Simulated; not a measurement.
Take PbSe in the rock salt structure (space group Fm-3m, No. 225; a = 6.102 Å) as the base.

Perturbation: Pt takes the place of Pb on all its sites, then cell and atoms are relaxed.

Levels (PAW, earlier PAW set): PBEsol (420 eV, spin-orbit coupling left out); r2SCAN (500 eV, spin-orbit coupling left out).

The geometry is relaxed with PBEsol.

- PBEsol pressure: 0.0 GPa

With r2SCAN at the same geometry, the pressure goes from zero to 3.4 GPa.

Single points use the geometry relaxed with PBEsol. Their cutoffs differ, which shifts pressures a little. No phonon test of stability was made. As relaxed here, PtSe is a hypothetical phase, not in the database extracts checked. The final runs are not spin-polarised.
